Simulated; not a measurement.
Take MgTe in the wurtzite structure (space group P6_3mc, No. 186; a = 4.576 Å, c = 7.457 Å) as the base.

Computed with r2SCAN/PAW, spin-orbit coupling left out.

Before the change:

The gap between the host's bands is 3.16 eV. The gap character comes out as direct at Γ.

Modification: hole doping at 5.0×10^21 cm⁻³ (0.676 per cell), with a uniform compensating background at fixed cell and a 300 K Fermi–Dirac width.

### Question
Predict the new gap between the host's bands.

### Answer
The gap between the host's bands increases by 0.20 eV (3.16 eV → 3.36 eV).

### Question
Estimate the effect on the Fermi level from band edge.

### Answer
The Fermi level relative to the doped band's edge (positive inside the band; to 0.05 eV) amounts to +0.35 eV.

### Question
Estimate the effect on the gap character.

### Answer
The gap character stays direct at Γ.

Carriers are added with a uniform compensating background; total energy and stress of such cells depend on the potential's zero and are not compared; many-body gap narrowing is missing at this level. With Te present, leaving out spin-orbit coupling can change the band edges. No phonon test of stability was made.
